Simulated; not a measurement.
RuSi: biaxial strain +1.16 %, plane normal [111], relaxed out of plane

Base system: RuSi (space group P2_13, No. 198; a = 4.736 Å). Axes: x, y, z lie along the cube axes.

Now apply this change: tensile biaxial strain of 1.16 % in the plane normal to [111], as in epitaxy on a mismatched substrate; the out-of-plane cell vector and the atoms relax.

All numbers come from PBE/PAW, no SOC. k-mesh 10×10×10 (Γ-centred); smearing 0.05 eV (Fermi–Dirac).

The volume per atom grows by 0.22 Å³ to 13.50 Å³ and the shortest interatomic distance shrinks by 0.013 Å to 2.379 Å. The energy increases by 4.7 meV/atom and the pressure (mean of the normal stresses, compression positive) goes from zero to -3.20 GPa. The band gap falls by 0.026 eV, from 0.23 eV to 0.21 eV and the gap character amounts to indirect, Γ–L (40 % along) → k = (0.200, -0.300, 0.200) in the run's primitive reciprocal basis. The smallest direct gap shrinks by 0.02 eV (0.34 eV → 0.32 eV) and the valley order (the lowest conduction-band minima on the path, energy above the VBM, named in the base's zone) is a point along [1-10], about 0.5 Å⁻¹ from Γ 0.21 eV; X along [100] 0.26 eV; a point along [111], about 0.6 Å⁻¹ from Γ 0.27 eV. The out-of-plane strain comes out as -0.67 % and the ratio −ε⊥/ε∥ amounts to 0.57. The mean in-plane stress (compression positive) comes out as -4.8 GPa.

Final structure (turned so that z lies along the plane normal):

```
RuSi
1.0
    6.77528     0.00000     0.00000
    3.38764     5.86757     0.00000
    3.38764    -1.95586     2.71606
Ru Si
4 4
Direct
  0.74211   0.12895   0.38684
  0.75448   0.37319   0.87313
  0.99920   0.62761   0.87313
  0.50006   0.87233   0.87313
  0.32612   0.83694   0.51081
  0.17500   0.66317   0.16099
  0.00084   0.33599   0.16099
  0.50218   0.16183   0.16099
```

Cost of the whole job for the changed cell (relaxation, final SCF and bands): roughly 11 core-minutes.

Stability against distortions was not tested. The zero or small gap of RuSi can change with the level of theory. k-point labels follow each cell's own Brillouin zone.
